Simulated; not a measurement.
**TaAs, alloy series**

Consider TaAs (space group I4_1md, No. 109; a = 3.4415 Å, c = 11.7136 Å).

The other end (x = 1) is TaN (space group I4_1md, No. 109; a hypothetical phase, not in the database extracts checked): 10.78 Å³/atom, gap 0.79 eV; this end may not be an ambient phase.

N replaces a fraction x of As; each row is one arrangement (x, atoms in the cell, starting space group or random), fully relaxed.

Method: Kohn–Sham DFT with the r2SCAN functional, run with PAW and 500 eV plane waves, no SOC, earlier PAW set.

| N fraction x | volume per atom (Å³/atom) |
|---|---|
| 0 | 17.342 |
| 0.5 (Pmm2, 8 atoms) | ? |
| 0.667 (P1, 12 atoms) | 13.319 |
| 0.667 (Fdd2, 12 atoms) | 13.203 |
| 1 | 10.776 |

**Question.** Fit V(x) = (1 − x) V(0) + x V(1) − b x(1 − x) with the ends held (b = 0 is Vegard's rule) to the rows shown and predict the withheld row.

**Answer.** Least squares on the printed values gives b = -1.34 Å³/atom, against 14.059 Å³/atom from the straight line alone (largest residual 0.058 Å³/atom); this predicts 14.395 Å³/atom, and the run gives 14.059 Å³/atom, 0.336 lower.

These are small ordered cells, not random alloys; other orderings at the same x differ. Spin-orbit coupling, missing from the scalar runs, can matter with Ta. Stability against distortions was not tested. The final runs are not spin-polarised.
